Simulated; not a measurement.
GaAs (I-4m2), r2SCAN with spin-orbit coupling, rigid bands: Condition of this run: biaxial stress in (001) of -2.4 GPa (compression positive) (the target of the relaxation). band gap 0.57 eV, N_c = 2.44e17 cm⁻³ and N_v = 2.45e18 cm⁻³ at 300 K, conductivity masses along z (a = (0.00, 2.89, 2.77) Å; b = (2.89, 0.00, 2.77) Å; c = (2.89, 2.89, 0.00) Å) of 0.0432 mₑ (electrons) and 0.114 mₑ (holes). Take k_BT = 0.02585 eV.

Problem. Find the intrinsic carrier density and the intrinsic Fermi level.

Solution. n_i = √(N_c N_v) exp(−E_g/2k_BT) = 7.73e17 × exp(−11.02) = 1.3e13 cm⁻³. The level lies (k_BT/2) ln(N_v/N_c) = 30 meV from mid-gap (positive towards the conduction band). Each 0.1 eV added to the gap lowers n_i by a factor of 6.9.

Problem. What thermal injection velocity √(2k_BT/πm) limits a ballistic channel along the direction named?

Solution. 2.59e7 cm/s for electrons and 1.59e7 cm/s for holes, a ratio of √(m_h/m_e) = 1.62, for dilute carriers.

Rigid, parabolic bands with the computed gap; masses take one relaxation time for all states. Geometry: cell and atoms relaxed with PBEsol.
